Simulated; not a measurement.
Starting geometry of a relaxation of a model of amorphous Zr₂₀O₄₁Ba, as a machine-learned potential (CHGNet) left it. It is a model cell: composition and starting density were chosen by hand, and all elements were melted together.

```xyz
62
Lattice="9.3307 0.0000 0.0000 0.0000 9.3307 0.0000 0.0000 0.0000 9.3307" Properties=species:S:1:pos:R:3 pbc="T T T"
Zr     0.7191     5.2657     4.2538
Zr     0.3098     2.7605     1.1635
Zr     4.1551     0.1240     2.7612
Zr     7.7324     8.4277     2.0647
Zr     7.6898     1.5619     4.5236
Zr     7.6343     7.5891     5.4623
Zr     4.2389     1.2285     5.8924
Zr     0.6034     2.4207     6.8964
Zr     1.2783     9.2441     4.6643
Zr     2.0729     5.0034     7.9508
Zr     6.4537     4.3847     5.9854
Zr     2.9726     1.3147     8.9863
Zr     1.8497     7.3845     1.4919
Zr     6.8156     0.5732     7.9365
Zr     6.6862     5.2438     2.8314
Zr     6.4122     2.2389     1.5538
Zr     8.1980     5.4865     9.0507
Zr     3.3223     3.7354     2.7637
Zr     0.4996     8.4998     7.9876
Zr     4.1324     6.6213     5.0212
O      0.2447     3.8702     8.6536
O      4.4853     1.3515     1.1418
O      5.8638     6.6913     6.0845
O      7.9172     2.9562     6.1488
O      8.7165     0.6620     6.9490
O      1.0344     3.8216     2.9146
O      7.7030     7.8471     7.6255
O      1.0843     4.3643     6.0823
O      2.4170     8.5534     9.0276
O      0.5339     6.3927     8.2038
O      2.5823     5.6595     0.5303
O      0.5413     7.6216     5.7840
O      6.7013     5.0197     7.9032
O      8.5183     8.9678     4.0726
O      6.5654     7.2972     3.5147
O      6.3235     0.3718     5.7489
O      0.8435     1.3322     8.8936
O      3.6316     2.0706     3.8997
O      7.1010     2.2529     8.9767
O      7.9974     4.1512     1.3948
O      5.1681     4.0409     1.7756
O      7.9669     5.5209     4.7480
O      9.3267     8.2012     0.6837
O      2.7398     5.5819     3.7847
O      0.3683     6.7873     2.8400
O      1.9822     9.2135     2.7448
O      8.4019     1.4069     2.0667
O      7.0663     6.5116     1.1495
O      2.6665     2.9901     7.7661
O      4.6502     0.5613     7.8083
O      3.9426     7.6585     1.9590
O      2.4138     2.7029     1.2024
O      3.7050     8.6938     4.7708
O      6.1883     0.6444     3.0283
O      3.2965     6.1322     6.7663
O      6.9671     3.1895     3.5718
O      6.6176     9.1205     0.4939
O      5.1711     4.9772     4.2689
O      0.4568     1.7666     4.7980
O      2.1493     0.7599     6.4937
O      5.0870     2.9626     6.2116
Ba     4.9259     7.0605     8.8673
```

All values below come from PBE, scalar-relativistic without spin-orbit coupling (plane waves to 420 eV, PAW). Sampling: the zone centre alone; Fermi-Dirac width 0.02 eV; no spin polarisation. The cell may change its shape at fixed volume.

Cut-offs for bonds: Zr-Zr 3.41 Å, Zr-O 2.90 Å, Zr-Ba 4.07 Å, O-O 1.58 Å, O-Ba 3.37 Å, Ba-Ba 4.73 Å. Two cations that share two anions don't count as bonded, nor two that share one unless they lie closer than Zr-Zr 3.32 Å, Zr-Ba 3.96 Å, Ba-Ba 4.60 Å.

Problem. What does the relaxation do?

Solution. The energy falls by 20 meV/atom in 32 steps, and the largest force component goes from 0.52 to 0.027 eV/Å. The calculation finished and met its thresholds. Stress components of up to 0.8 GPa stay. Mean coordination at one set of cut-offs (metal atoms count anions alone where O, N, F or Cl are present): Zr 6.65 to 6.65, O 3.49 to 3.49, Ba 10.00 to 10.00.

Problem. How do the atoms move (Å, apart from the cell's own change and a common shift)?

Solution. 
```csv
atom,dx,dy,dz
O45,0.80,0.22,0.46
Zr7,-0.43,0.31,0.25
O25,-0.06,0.20,0.43
O26,-0.39,-0.01,0.15
O36,0.39,-0.11,-0.06
O44,0.14,-0.34,0.14
O60,-0.32,-0.15,-0.03
O43,-0.10,-0.32,0.11
O33,0.30,0.04,-0.14
Zr18,0.28,-0.12,0.08
O39,-0.28,0.12,-0.06
Zr9,-0.08,-0.22,-0.19
O34,0.00,-0.14,-0.26
O22,-0.13,0.10,0.24
O32,-0.25,0.12,0.07
O46,0.14,0.18,-0.14
O37,0.10,-0.05,0.24
Zr4,-0.23,0.00,-0.12
O52,-0.05,0.24,0.07
O49,0.06,-0.19,-0.13
Zr12,-0.05,0.00,0.23
Zr5,0.08,-0.01,-0.20
O57,-0.17,0.13,-0.03
O38,0.03,-0.02,0.20
O59,-0.03,-0.19,-0.06
O40,0.11,0.16,-0.04
O42,0.06,0.08,-0.17
O30,0.07,0.01,-0.18
Zr3,0.04,-0.06,0.18
O24,0.08,0.00,-0.17
Ba62,0.07,-0.15,-0.08
Zr11,0.11,-0.07,-0.12
Zr17,0.12,0.11,-0.03
Zr14,-0.12,0.06,-0.09
Zr13,0.10,0.11,-0.06
O48,-0.12,0.00,-0.09
O50,-0.12,0.06,-0.05
O31,0.00,0.08,-0.12
O47,-0.10,0.05,-0.10
Zr1,0.05,0.02,0.13
O61,0.11,0.00,0.09
O28,0.06,-0.11,-0.03
Zr8,-0.04,-0.07,-0.09
O35,-0.12,-0.03,-0.02
Zr16,-0.05,-0.10,-0.05
Zr19,-0.08,0.08,-0.01
Zr2,-0.02,0.10,0.04
Zr6,-0.08,0.08,-0.03
O41,0.09,-0.02,-0.05
O58,0.05,-0.09,-0.02
O27,-0.02,0.09,0.02
O53,-0.05,-0.04,0.06
Zr20,0.07,-0.05,0.01
O21,0.08,-0.02,-0.02
O29,-0.06,0.04,0.00
Zr10,-0.03,0.01,-0.06
Zr15,0.03,-0.01,-0.06
O54,-0.02,-0.05,0.01
O56,-0.05,0.00,-0.02
O23,-0.01,-0.04,0.01
O55,0.02,-0.04,-0.01
O51,0.01,-0.01,-0.04
```
